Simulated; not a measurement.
Data:

```xyz
4
Lattice="3.4789 0.0000 0.0000 0.0000 3.4789 0.0000 1.7394 -1.7394 5.7324" Properties=species:S:1:pos:R:3 pbc="T T T"
Nb     1.7394     1.7394     5.7114
Nb     1.7394     0.0000     2.8452
As     3.4789     0.0000     4.7904
As     3.4789     1.7394     1.9242
```

No spin polarisation.

All numbers come from DFT with PBEsol, PAW potentials and a 420 eV plane-wave cutoff, scalar-relativistic without spin-orbit coupling, earlier PAW set. Settings: 24×24×24 k-points, 0.1 eV Fermi–Dirac smearing.

Predict the band gap and pressure.


* **Band gap**: zero
* **Pressure (mean of the normal stresses, compression positive)**: -2.4 GPa

The cells carry an imposed strain or load. No phonon test of stability was made. The final runs are not spin-polarised. The cell was made from NbAs (space group I4_1md, No. 109) by this change: biaxial strain +1.15 %, plane normal [001], relaxed out of plane. NbAs is a Weyl semimetal, so a zero gap is expected.
